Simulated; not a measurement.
The reference is AlN in the zinc blende structure (space group F-43m, No. 216; a = 4.3777 Å).

Levels (PAW): PBEsol (420 eV, spin-orbit coupling left out); HSE06 (420 eV, scalar-relativistic without spin-orbit coupling).

Its gap is 3.19 eV with PBEsol and 4.55 eV with HSE06.

It is then changed as follows: Ga replaces 50.0 % of the Al, ordered in a cell of 8 atoms (starting symmetry Cm) and fully relaxed.

With PBEsol the gap becomes 2.77 eV.

Problem. If the HSE06 correction stayed the same, what would the HSE06 gap be, and what does the HSE06 run give?

Solution. A rigid correction of +1.36 eV gives 4.13 eV. The HSE06 run gives 4.13 eV, so the two effects roughly add.

Single points use the geometry relaxed with PBEsol. HSE06 was sampled on its mesh, a few special points and the semilocal edge points, so its gap is an upper bound. Each cell is one ordered arrangement of few atoms, which overstates ordering effects compared with a random alloy. Whether these cells are dynamically stable was not tested. This is not the structure that AlN has at room temperature and ambient pressure. This is not the structure that GaN has at room temperature and ambient pressure.
